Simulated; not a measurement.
Start of a relaxation of MoS2 on WS2 (WS2 trigonal-prismatic (1H); MoS2 trigonal-prismatic (1H); facing S atop S, which symmetry holds and which is mostly a maximum against sliding; layers strained to one cell):

```yaml
crystal:
  lattice:
    - [3.15936, 0.00000, 0.00000]
    - [-1.57968, 2.73608, 0.00000]
    - [0.00000, 0.00000, 27.36000]
  atoms:
    - { symbol: S, position: [0.66667, 0.33333, 0.32895] }
    - { symbol: W, position: [0.33333, 0.66667, 0.38633] }
    - { symbol: S, position: [0.66667, 0.33333, 0.44371] }
    - { symbol: S, position: [0.66667, 0.33333, 0.55702] }
    - { symbol: Mo, position: [0.00000, 0.00000, 0.61404] }
    - { symbol: S, position: [0.66667, 0.33333, 0.67105] }
```

Method: PBE (plane waves to 420 eV, PAW). Scalar-relativistic, without spin–orbit coupling; the runs are not spin-polarised. Its k-point mesh 12×12×1, Fermi–Dirac width 0.01 eV. A dipole correction is on.

Without a dispersion term the force test is met over a range of spacings. Held fixed: the whole cell; free forces relaxed under 0.012 eV/Å.

What does it relax into, and how much energy is released?

The energy falls by 0.176 eV, and the end has space group P3m1, which the start had and the run cannot lower; the largest move of an atom within the cell is 0.767 Å (S1).

```yaml
crystal:
  lattice:
    - [3.15936, 0.00000, 0.00000]
    - [-1.57968, 2.73608, 0.00000]
    - [0.00000, 0.00000, 27.36000]
  atoms:
    - { symbol: S, position: [0.66667, 0.33333, 0.30091] }
    - { symbol: W, position: [0.33333, 0.66667, 0.35870] }
    - { symbol: S, position: [0.66667, 0.33333, 0.41649] }
    - { symbol: S, position: [0.66667, 0.33333, 0.58425] }
    - { symbol: Mo, position: [0.00000, 0.00000, 0.64167] }
    - { symbol: S, position: [0.66667, 0.33333, 0.69909] }
```
